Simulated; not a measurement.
Pressure series in YN

Start from YN in the rock salt structure (space group Fm-3m, No. 225).

```
YN
1.0
    0.00000     2.44784     2.44784
    2.44784     0.00000     2.44784
    2.44784     2.44784     0.00000
Y N
1 1
Direct
  0.00000   0.00000   0.00000
  0.50000   0.50000   0.50000
```

Cell and atoms are relaxed at each pressure.

Level of theory: r2SCAN, PAW, 500 eV (without spin-orbit coupling).

```csv
case,smallest direct gap,band gap,electron mass,lattice parameter a
base,0.98 eV,0.58 eV,"1.3 mₑ along k, 0.15 mₑ across (at X)",4.896 Å
pressure −2 GPa,1.01 eV,0.60 eV,"1.3 mₑ along k, 0.15 mₑ across (at X)",4.916 Å
pressure −1 GPa,1.00 eV,0.59 eV,"1.3 mₑ along k, 0.15 mₑ across (at X)",4.906 Å
pressure 0.9 GPa,0.97 eV,0.57 eV,"1.3 mₑ along k, 0.15 mₑ across (at X)",4.887 Å
pressure 2.1 GPa,0.95 eV,0.56 eV,"1.3 mₑ along k, 0.14 mₑ across (at X)",4.876 Å
pressure 4.5 GPa,___,0.54 eV,"1.3 mₑ along k, 0.14 mₑ across (at X)",4.855 Å
pressure 9 GPa,0.85 eV,0.50 eV,"1.2 mₑ along k, 0.13 mₑ across (at X)",4.818 Å
pressure 15 GPa,0.77 eV,0.44 eV,"1.2 mₑ along k, 0.12 mₑ across (at X)",___
pressure 22.5 GPa,0.67 eV,___,"1.2 mₑ along k, 0.11 mₑ across (at X)",4.725 Å
pressure 30 GPa,0.56 eV,0.31 eV,"1.2 mₑ along k, 0.093 mₑ across (at X)",4.682 Å
```

Q: Complete the table.

A: 
- pressure 4.5 GPa, smallest direct gap: 0.92 eV
- pressure 15 GPa, lattice parameter a: 4.774 Å
- pressure 22.5 GPa, band gap: 0.38 eV

Load acts through the strain it causes; cell and atoms are relaxed under it. Masses are band curvatures over ±0.01 Å⁻¹ around the edge. Along k means along the line from Γ to the band edge. Stability against distortions was not tested. Competing high-pressure phases were not computed.
